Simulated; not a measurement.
YF₂ (model structure, layered, with Y atoms of neighbouring layers directly above one another as in 2H-NbS₂, not as in ordinary 2H-MoS₂; P6₃/mmc, No. 194, 6 atoms in the cell)

Method: PBEsol (plane waves, PAW).

Run with plane-wave cutoff 520 eV, 24×24×6 k mesh (along the axes of the cell as run), Fermi–Dirac smearing 0.05 eV, scalar-relativistic PAW data made under PBE.

Cell (relaxed at this level):

```yaml
crystal:
  lattice:
    - [3.35623, 0.00000, 0.00000]
    - [-1.67812, 2.90658, 0.00000]
    - [0.00000, 0.00000, 10.47696]
  atoms:
    - { symbol: Y, position: [0.00000, 0.00000, 0.25000] }
    - { symbol: Y, position: [0.00000, 0.00000, 0.75000] }
    - { symbol: F, position: [0.33333, 0.66667, 0.37361] }
    - { symbol: F, position: [0.66667, 0.33333, 0.62639] }
    - { symbol: F, position: [0.66667, 0.33333, 0.87361] }
    - { symbol: F, position: [0.33333, 0.66667, 0.12639] }
```

```
Property         Result
--------  -------------
band gap  zero (no gap)
```

Note: the relaxation could raise the start's symmetry but not lower it, so the cell can be a saddle point.

The run was not spin-polarised. Y²⁺ has one 4d electron, so a magnetic state may lie lower and could have a gap. Spin–orbit coupling is not included.

The computed numbers hold no vibrational or temperature effects.

A model structure was made by putting elements into a prototype or built by hand; it is no filed structure, need not be a known phase, and can be a saddle point held by its symmetry.
